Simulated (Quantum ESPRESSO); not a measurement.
Quantum ESPRESSO run on LaTmO₂ (R-3m, 4 atoms in the cell): self-consistent single point.

Level of theory: PBEsol, SSSP 1.1.2 efficiency (PBE) pseudopotentials (plane waves; Quantum ESPRESSO 7.5).

The change in words: parallel starting moments (0 0.1 0 0 μB). Reference geometry:
```
LaTmO2
1.0
    1.72079     0.99350     6.01715
   -1.72079     0.99350     6.01715
    0.00000    -1.98699     6.01715
La Tm O
1 1 2
Direct
  0.00000   0.00000   0.00000
  0.50000   0.50000   0.50000
  0.23033   0.23033   0.23033
  0.76967   0.76967   0.76967
```
Moments meant for the start (each program seeds them in its own way; μB, in the order of the atoms La Tm O O): 0.0 2.0 0.0 0.0.

Reference input (self-consistent single point, DFT, PBEsol, plane waves, SSSP 1.1.2 efficiency (PBE) pseudopotentials): ecutwfc = 55 Ry; ecutrho = 440 Ry; occupations = smearing; smearing = cold; degauss = 0.0073499 Ry; nspin = 2; input_dft = pbesol; potentials = {La: La.GGA-PBE-paw-v1.0.UPF, Tm: Tm.GGA-PBE-paw-v1.0.UPF, O: O.pbe-n-kjpaw_psl.0.1.UPF}; K_POINTS = automatic 6 6 6 0 0 0; conv_thr = 1e-10 Ry; mixing_beta = 0.4. This run's input differs from it in these lines:

```diff
@@ -18,3 +18,3 @@
     nspin = 2,
-    starting_magnetization(2) = 0.087,
+    starting_magnetization(2) = 0.004,
     input_dft = 'pbesol',
```

Output (repeated stretches shortened):

```
     Self-consistent Calculation

     iteration #  1     ecut=    55.00 Ry     beta= 0.40
     Minimization algorithm failed to find Fermi energy: reverting to bisection
     Possible cause: smearing is larger than the electronic band-gap.

     total energy              =   -1470.59794571 Ry
     estimated scf accuracy    <       2.71076601 Ry

     total magnetization       =    -0.01 Bohr mag/cell
     absolute magnetization    =     0.04 Bohr mag/cell

     iteration #  2     ecut=    55.00 Ry     beta= 0.40

     total energy              =   -1469.17366914 Ry
     estimated scf accuracy    <     266.05220458 Ry

   [... lines left out ...]

   [... 95 blocks of this kind left out ...]

     iteration # 99     ecut=    55.00 Ry     beta= 0.40

     total energy              =   -1472.50353832 Ry
     estimated scf accuracy    <       0.00006566 Ry

     total magnetization       =     0.00 Bohr mag/cell
     absolute magnetization    =     0.31 Bohr mag/cell

     iteration #100     ecut=    55.00 Ry     beta= 0.40

     total energy              =   -1472.50351838 Ry
     estimated scf accuracy    <       0.00006674 Ry

     total magnetization       =     0.00 Bohr mag/cell
     absolute magnetization    =     0.31 Bohr mag/cell
     End of self-consistent calculation

     convergence NOT achieved after 100 iterations: stopping

   JOB DONE.
```

The run ended unconverged after 100 iterations.  The full log also holds: “c_bands:  2 eigenvalues not converged”.

The starting cell comes from a database of computed structures (which also holds hypothetical and non-ambient phases and stackings), without a prior relaxation at this level. Its lattice was rescaled by a random factor within 2.5 % of one. Spin-orbit coupling is off.

Cost on one core of a shared machine: roughly 50 min.
